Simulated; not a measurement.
# Short convergence ladders for CaC2 (R-3m, 3 atoms in the cell)

```yaml
crystal:
  lattice:
    - [1.93468, 1.11699, 3.93410]
    - [-1.93468, 1.11699, 3.93410]
    - [0.00000, -2.23397, 3.93410]
  atoms:
    - { symbol: Ca, position: [0.00000, 0.00000, 0.00000] }
    - { symbol: C, position: [0.55291, 0.55291, 0.55291] }
    - { symbol: C, position: [0.44709, 0.44709, 0.44709] }
```

Base method: LDA (PW92), default PAW files made with PBE (plane waves).

Base settings: basis.ecutwfc = 420 eV; kpoints.mp_grid.grid = 8 8 8; hamiltonian.xc = lda; hamiltonian.pseudopotentials = {kind: paw} (the program's default PAW files); scf.occupations.method = fermi_dirac; scf.occupations.width = 0.05 eV.

The count of work is k-points × plane waves × bands × iterations; it is no time. Core times come from one kind of shared machine, to one figure; runs under 30 s give none.

**Zone-centre phonons against the cutoff**

In this ladder: scf.occupations.method = fixed; scf.occupations.width = default; phonons.method = dfpt; phonons.dielectric = true; phonons.rigid_motions = translations.

The mesh stays at the base's, so the ladder's end is converged at best in this setting alone.

Frequencies are those of the unrelaxed cell, without the LO-TO term of polar crystals.

Only quantities that move along the ladder and can be compared are tabulated.

ε∞ and Born charges come from denser meshes that the program picks itself.

| basis.ecutwfc | highest zone-centre frequency (cm⁻¹) | lowest optical frequency (cm⁻¹) | largest Born charge (mean of the diagonal) (e) | mean ε∞ | core time / last (rough) |
|---|---|---|---|---|---|
| 210 eV | 1778.9 | 230.8 | 2.264 | 3.906 | – |
| 250 eV | 1848.0 | 201.7 | 2.374 | 3.860 | 0.3 |
| 295 eV | 1898.0 | 205.5 | 2.376 | 3.849 | 0.3 |
| 355 eV | 1913.4 | 210.5 | 2.370 | 3.845 | 0.4 |
| 420 eV | 1913.2 | 210.9 | 2.370 | 3.845 | 0.5 |
| 505 eV | 1912.7 | 210.8 | 2.370 | 3.845 | 0.7 |
| 630 eV | 1912.7 | 210.8 | 2.370 | 3.845 | 1 |

Coarsest basis.ecutwfc that holds the highest zone-centre frequency within 1 cm⁻¹ of the last step, with all finer ones: 355 eV, at about 0.4 of the last step's time; the step before is off by 15 cm⁻¹.

Coarsest basis.ecutwfc that holds the largest Born charge (mean of the diagonal) within 0.01 e of the last step, with all finer ones: 250 eV, at about 0.3 of the last step's time; the step before is off by 0.11 e.

Coarsest basis.ecutwfc that holds the lowest optical frequency within 10 cm⁻¹ of the last step, with all finer ones: 250 eV, at about 0.3 of the last step's time; the step before is off by 20 cm⁻¹.

**The force threshold of a relaxation**

On CaC2 (R3m, 3 atoms in the cell): one atom moved by 0.15 angstrom.

In this ladder: relax = atoms.

The mesh stays at the base's, so the ladder's end is converged at best in this setting alone.

Only quantities that move along the ladder and can be compared are tabulated.

| relax.f_tol | free energy less the last step's (meV/atom) | largest force left (eV/Å) | relaxation steps |
|---|---|---|---|
| 0.2 eV/Å | 0.14 | 0.0533 | 2 |
| 0.1 eV/Å | 0.14 | 0.0533 | 2 |
| 0.05 eV/Å | 0.00 | 0.0041 | 3 |
| 0.03 eV/Å | 0.00 | 0.0041 | 3 |
| 0.02 eV/Å | 0.00 | 0.0041 | 3 |
| 0.01 eV/Å | 0.00 | 0.0041 | 4 |
| 0.005 eV/Å | 0.00 | 0.0041 | 4 |
| 0.002 eV/Å | 0.00 | 0.0005 | 4 |
| 0.001 eV/Å | 0.00 | 0.0005 | 4 |

Coarsest relax.f_tol that holds the free energy within 0.1 meV/atom of the last step, with all finer ones: 0.05 eV/Å; the step before is off by 0.14 meV/atom.

Coarsest relax.f_tol that holds the largest force left within 0.02 eV/Å of the last step, with all finer ones: 0.05 eV/Å; the step before is off by 0.053 eV/Å.

**The size of the supercell around a displaced atom**

On CaC2 (R-3m, 6 atoms in the cell), and larger cells.

Steps: 2 x 1 x 1 supercell, one Ca atom moved by 0.02 angstrom along z; 2 x 2 x 1 supercell, one Ca atom moved by 0.02 angstrom along z; and so on, with the mesh thinned in proportion.

Only quantities that move along the ladder and can be compared are tabulated.

| atoms | largest change of a force by the displacement (eV/Å) | count of work / last | core time / last (rough) |
|---|---|---|---|
| 6 | 0.0579 | 0.060 | – |
| 12 | 0.0600 | 0.15 | 0.09 |
| 24 | 0.0742 | 0.18 | 0.1 |
| 36 | 0.0739 | 0.54 | 0.4 |
| 54 | 0.0742 | 1.0 | 1 |

Smallest size that holds the largest change of a force by the displacement within 0.001 eV/Å of the last step, with all finer ones: 24, at 0.18 of the last step's count of work and about 0.1 of the last step's time; the step before is off by 0.014 eV/Å.

On the base run: the starting cell comes from a database of computed structures (which also holds hypothetical and non-ambient phases and stackings), without a prior relaxation at this level. Its lattice was rescaled by up to half a per cent. In the base run, with a pressure of about -4 GPa the cell is away from its equilibrium volume at this level.

Left out of this page: 1 run of the series outside the window shown, repeating another row's setting, or not comparable.

Keys are those of the program.
